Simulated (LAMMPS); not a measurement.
Simulation of a free spherical particle of Si (diamond structure), 15 Å across, 87 atoms, heated at 3e+12 K/s.

Level of theory: classical MD, pair style meam, file AlSiMgCuFe.meam; code LAMMPS.

The first temperature step at which 5 % of the atoms have moved over 2 Å comes out as 809.8 K and the energy above the crystal at 0 K is 0.729 eV/atom. The cost comes out as around 50 core-seconds (rough).

Potential: file AlSiMgCuFe.meam of the LAMMPS distribution; its header cites Jelinek, Groh, Horstemeyer, Houze, Kim, Wagner, Moitra and Baskes, Phys Rev B, 85, 245102 (2012).

Caution: the potential energy dips on heating as the particle rearranges, so no melting point is read from it.

```csv
T (K),potential energy (eV/atom)
506.1,-3.8706
556.7,-3.8877
607.3,-3.8891
657.9,-3.8861
708.5,-3.8906
759.1,-3.8917
809.8,-3.8855
860.4,-3.8704
911.0,-3.8356
961.6,-3.8209
1012,-3.8119
```

```csv
T (K),"share of atoms, solid-like share","share of atoms, share moved over 2 Å"
506.1,0.328,0.000
556.7,0.328,0.000
607.3,0.224,0.000
657.9,0.167,0.000
708.5,0.089,0.000
759.1,0.118,0.011
809.8,0.057,0.057
860.4,0.023,0.230
911.0,0.017,0.552
961.6,0.020,0.632
1012,0.026,0.644
```
